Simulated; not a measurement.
A structure of bcc Nb (0 0 1) on 3C silicon carbide (0 0 1) (film strained to the substrate, started from cuts of the bulks and a machine-learned relaxation; slabs C30Si25 and Nb24, which can lie off the formulas) off equilibrium:

```xyz
79
Lattice="6.9254 0.0000 0.0024 0.0000 6.9254 0.0096 -0.5703 -1.6984 21.2953" Properties=species:S:1:pos:R:3 pbc="T T T"
C      4.8114     2.7208     2.7095
C      2.0798     4.1282     2.6775
C      3.3233     0.0281     2.6388
C      0.6383     1.3750     2.6857
C      6.2884     5.4865     2.7125
C      4.3145     4.8408     0.6249
C      1.3433     6.2127     0.2455
C      2.5884     2.2954     0.2931
C      0.0425     3.3328     0.3517
C      5.4393     0.5727     0.6002
C      4.8154     2.7433     7.0535
C      2.0542     4.1060     7.0791
C      3.4361    -0.0512     7.0526
C      0.6532     1.3516     7.0770
C      6.1976     5.5207     7.0690
C      4.1242     4.8257     4.8543
C      1.3592     6.1984     4.9005
C      2.7269     2.0493     4.8866
C     -0.0227     3.4267     4.8882
C      5.4979     0.6551     4.8600
C      4.8370     2.8914    11.5122
C      2.0896     4.1085    11.4748
C      3.3790    -0.2385    11.5339
C      0.6865     1.3998    11.1468
C      6.1541     5.5313    11.6296
C      4.1350     4.8216     9.2891
C      1.3664    -0.7484     9.2270
C      2.7678     1.9917     9.2347
C     -0.0612     3.4645     9.2348
C      5.4874     0.6784     9.2654
Si     5.5294     4.1198     3.7897
Si     2.7254     5.5326     3.7691
Si     4.0876     1.3449     3.7825
Si     1.3588     2.7492     3.7835
Si    -0.0129    -0.0307     3.7885
Si     6.1855     2.0680     1.6103
Si     3.4636     3.4150     1.5901
Si     4.8185     6.2145     1.7423
Si     1.9266     0.7580     1.4567
Si     0.7372     4.7721     1.5067
Si     5.4874     4.1407     8.1585
Si     2.7610     5.4874     8.1721
Si     4.1331     1.3395     8.1340
Si     1.3449     2.7271     8.1857
Si    -0.0349    -0.0295     8.1755
Si     6.1989     2.0362     5.9704
Si     3.4315     3.4387     5.9644
Si     4.8178     6.1962     5.9624
Si     2.0410     0.6588     5.9862
Si     0.6661     4.8100     5.9940
Si     6.1459     2.0993    10.3678
Si     3.3797     3.3815    10.3465
Si     4.8730    -0.7006    10.4167
Si     2.1035     0.5972    10.3685
Si     0.6377     4.8350    10.3559
Nb     5.7742     3.0228    14.3309
Nb     2.4526     3.0105    14.4364
Nb     5.7930    -0.4715    14.1762
Nb     2.4756    -0.4762    14.2984
Nb     0.6714     1.2915    13.0609
Nb     4.0719     1.3474    12.6411
Nb     0.7166     4.6878    12.9233
Nb     4.0775     4.7409    12.5063
Nb     5.9738     2.8736    17.5912
Nb     2.2778     2.9905    17.5088
Nb     5.8925    -0.4025    17.3993
Nb     2.3904    -0.4762    17.4691
Nb     0.6795     1.2419    15.9987
Nb     4.1452     1.2798    15.8498
Nb     0.6270     4.7358    15.9388
Nb     4.1642     4.7371    15.7872
Nb     5.5684     3.3574    20.7079
Nb     2.1703     2.9890    20.6574
Nb     5.6890    -0.1236    20.3275
Nb     2.9501    -1.0742    20.7396
Nb     0.8834     1.0976    19.4224
Nb     3.9597     1.3388    18.9404
Nb     0.6340     4.8369    19.1504
Nb     4.1489     4.6557    18.6535
```

Level of theory: PBE (plane waves to 420 eV, PAW). No spin–orbit coupling; the runs are not spin-polarised. Its k-point mesh 4×4×1, Fermi–Dirac width 0.05 eV.

Question: What forces act on the atoms (eV/Å, in the order given), and what is the pressure?

Answer: 
```csv
atom,Fx,Fy,Fz
C1,0.074,0.275,-0.448
C2,-0.093,-0.077,0.136
C3,0.448,-0.208,0.382
C4,0.007,0.024,-0.120
C5,-0.416,0.044,0.151
C6,-0.002,0.060,0.144
C7,0.293,-0.399,0.193
C8,0.582,0.013,0.406
C9,-0.252,0.109,0.217
C10,-0.071,0.326,0.049
C11,0.030,-0.038,-0.047
C12,0.084,0.027,-0.024
C13,-0.004,0.159,0.005
C14,-0.034,-0.033,-0.047
C15,-0.110,-0.035,-0.025
C16,0.038,0.029,-0.110
C17,-0.022,0.112,-0.035
C18,0.083,0.045,-0.152
C19,-0.067,-0.114,-0.111
C20,-0.003,0.008,-0.158
C21,0.093,-0.450,-0.445
C22,-0.223,0.015,0.284
C23,-0.267,0.644,-0.629
C24,-0.033,-0.051,0.100
C25,0.308,-0.056,0.004
C26,-0.039,-0.142,-0.134
C27,-0.159,0.038,0.292
C28,-0.136,0.186,0.150
C29,0.148,-0.011,0.261
C30,0.047,-0.040,0.044
Si31,0.126,0.132,0.097
Si32,-0.263,0.044,0.123
Si33,-0.012,-0.015,0.054
Si34,0.003,0.057,-0.004
Si35,0.133,-0.218,0.048
Si36,0.170,-0.585,0.027
Si37,-0.157,0.022,-0.055
Si38,0.308,-0.071,0.089
Si39,-0.340,-0.367,0.387
Si40,0.010,0.298,0.552
Si41,0.172,-0.027,-0.018
Si42,-0.172,0.089,0.002
Si43,-0.009,-0.042,0.044
Si44,0.006,0.014,-0.054
Si45,0.024,0.011,0.011
Si46,0.032,0.140,0.074
Si47,-0.084,-0.102,0.079
Si48,0.013,0.018,0.162
Si49,0.057,-0.097,0.005
Si50,-0.025,0.103,0.006
Si51,0.193,0.504,-0.267
Si52,0.303,-0.034,-0.598
Si53,-0.161,0.136,-0.471
Si54,-0.241,-0.563,-0.349
Si55,0.005,-0.149,-0.310
Nb56,0.397,-0.201,0.134
Nb57,-0.042,-0.030,-0.245
Nb58,0.188,-0.018,0.631
Nb59,-0.159,0.056,0.162
Nb60,-0.046,-0.076,-0.118
Nb61,0.264,-0.421,1.690
Nb62,-0.294,0.365,-0.148
Nb63,0.030,0.110,0.317
Nb64,-0.111,0.343,-0.417
Nb65,0.414,-0.410,-0.215
Nb66,0.267,0.016,-0.133
Nb67,-0.132,0.007,-0.100
Nb68,-0.143,-0.089,-0.018
Nb69,-0.016,-0.167,0.023
Nb70,0.039,0.064,-0.110
Nb71,-0.142,0.143,-0.327
Nb72,-0.607,0.228,-0.207
Nb73,-0.118,-0.022,-0.388
Nb74,-0.087,-0.002,0.131
Nb75,0.206,0.200,-0.463
Nb76,0.094,0.050,0.508
Nb77,-0.093,-0.020,-0.173
Nb78,-0.317,-0.054,-0.928
Nb79,0.014,0.167,0.424
```

Pressure: -1.51 GPa.
